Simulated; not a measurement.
Start of a relaxation of (AlSb)7/(CdS)7 zinc blende (110) superlattice on CdS (CdS held in this type, which need not be the stable form):

```yaml
crystal:
  lattice:
    - [4.19022, 0.00000, 0.00000]
    - [0.00000, 5.92528, 0.00000]
    - [0.00000, 0.00000, 30.54872]
  atoms:
    - { symbol: Al, position: [0.00000, 0.00000, 0.00000] }
    - { symbol: Sb, position: [0.50000, 0.25000, 0.00000] }
    - { symbol: Al, position: [0.50000, 0.50000, 0.07427] }
    - { symbol: Sb, position: [0.00000, 0.75000, 0.07427] }
    - { symbol: Al, position: [0.00000, 0.00000, 0.14855] }
    - { symbol: Sb, position: [0.50000, 0.25000, 0.14855] }
    - { symbol: Al, position: [0.50000, 0.50000, 0.22282] }
    - { symbol: Sb, position: [0.00000, 0.75000, 0.22282] }
    - { symbol: Al, position: [0.00000, 0.00000, 0.29710] }
    - { symbol: Sb, position: [0.50000, 0.25000, 0.29710] }
    - { symbol: Al, position: [0.50000, 0.50000, 0.37137] }
    - { symbol: Sb, position: [0.00000, 0.75000, 0.37137] }
    - { symbol: Al, position: [0.00000, 0.00000, 0.44565] }
    - { symbol: Sb, position: [0.50000, 0.25000, 0.44565] }
    - { symbol: Cd, position: [0.50000, 0.50000, 0.51708] }
    - { symbol: S, position: [0.00000, 0.75000, 0.51708] }
    - { symbol: Cd, position: [0.00000, 0.00000, 0.58566] }
    - { symbol: S, position: [0.50000, 0.25000, 0.58566] }
    - { symbol: Cd, position: [0.50000, 0.50000, 0.65424] }
    - { symbol: S, position: [0.00000, 0.75000, 0.65424] }
    - { symbol: Cd, position: [0.00000, 0.00000, 0.72282] }
    - { symbol: S, position: [0.50000, 0.25000, 0.72282] }
    - { symbol: Cd, position: [0.50000, 0.50000, 0.79141] }
    - { symbol: S, position: [0.00000, 0.75000, 0.79141] }
    - { symbol: Cd, position: [0.00000, 0.00000, 0.85999] }
    - { symbol: S, position: [0.50000, 0.25000, 0.85999] }
    - { symbol: Cd, position: [0.50000, 0.50000, 0.92857] }
    - { symbol: S, position: [0.00000, 0.75000, 0.92857] }
```

These are PBE (plane waves to 420 eV, PAW) values and carry that method's errors. No spin–orbit coupling. Its k-point mesh 6×4×1, Fermi–Dirac width 0.01 eV.

Held fixed: cell quantities a, b, angles; free forces relaxed under 0.02 eV/Å.

**Question.** What does it relax into, and how much energy is released?

**Answer.** The energy falls by 0.890 eV, and the end has space group Pmm2, which the start had and the run cannot lower.

```yaml
crystal:
  lattice:
    - [4.19022, 0.00000, 0.00000]
    - [0.00000, 5.92528, 0.00000]
    - [0.00000, 0.00000, 30.55788]
  atoms:
    - { symbol: Al, position: [0.00000, 0.96248, 0.99655] }
    - { symbol: Sb, position: [0.50000, 0.22492, 0.00078] }
    - { symbol: Al, position: [0.50000, 0.45421, 0.07498] }
    - { symbol: Sb, position: [0.00000, 0.72160, 0.07167] }
    - { symbol: Al, position: [0.00000, 0.95282, 0.14719] }
    - { symbol: Sb, position: [0.50000, 0.21940, 0.14892] }
    - { symbol: Al, position: [0.50000, 0.45513, 0.22282] }
    - { symbol: Sb, position: [0.00000, 0.72200, 0.22282] }
    - { symbol: Al, position: [0.00000, 0.95282, 0.29846] }
    - { symbol: Sb, position: [0.50000, 0.21940, 0.29673] }
    - { symbol: Al, position: [0.50000, 0.45421, 0.37066] }
    - { symbol: Sb, position: [0.00000, 0.72160, 0.37398] }
    - { symbol: Al, position: [0.00000, 0.96248, 0.44910] }
    - { symbol: Sb, position: [0.50000, 0.22492, 0.44487] }
    - { symbol: Cd, position: [0.50000, 0.51875, 0.51503] }
    - { symbol: S, position: [0.00000, 0.78077, 0.51603] }
    - { symbol: Cd, position: [0.00000, 0.04253, 0.58526] }
    - { symbol: S, position: [0.50000, 0.28929, 0.58638] }
    - { symbol: Cd, position: [0.50000, 0.54067, 0.65474] }
    - { symbol: S, position: [0.00000, 0.79018, 0.65366] }
    - { symbol: Cd, position: [0.00000, 0.03883, 0.72282] }
    - { symbol: S, position: [0.50000, 0.28881, 0.72282] }
    - { symbol: Cd, position: [0.50000, 0.54067, 0.79091] }
    - { symbol: S, position: [0.00000, 0.79018, 0.79199] }
    - { symbol: Cd, position: [0.00000, 0.04253, 0.86039] }
    - { symbol: S, position: [0.50000, 0.28929, 0.85927] }
    - { symbol: Cd, position: [0.50000, 0.51875, 0.93062] }
    - { symbol: S, position: [0.00000, 0.78077, 0.92962] }
```
